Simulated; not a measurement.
Consider the following.

```
SiC
1.0
    3.07201     0.00000     0.00000
   -1.53600     2.66044     0.00000
    0.00000     0.00000    15.07249
Si C
6 6
Direct
  0.00000   0.00000   0.99981
  0.00000   0.00000   0.49981
  0.66667   0.33333   0.83310
  0.33333   0.66667   0.33310
  0.66667   0.33333   0.16660
  0.33333   0.66667   0.66660
  0.00000   0.00000   0.87448
  0.00000   0.00000   0.37448
  0.66667   0.33333   0.70810
  0.33333   0.66667   0.20810
  0.66667   0.33333   0.04161
  0.33333   0.66667   0.54161
```

6H silicon carbide, cell and atoms relaxed under a pressure of 5 GPa. No spin polarisation.

Level of theory: PBE (PAW; 420 eV plane waves; without spin-orbit coupling). Γ-centred 10×10×2 mesh, Fermi–Dirac width 0.05 eV.

**Question.** Estimate the valence-band top at Γ (three highest levels, from the VBM).

**Answer.** 0.00, 0.00, -0.04 eV.

**Question.** What is the computed width of the top valence band?

**Answer.** 2.27 eV.

Each relaxation kept the symmetry of its starting cell; stability was not tested.
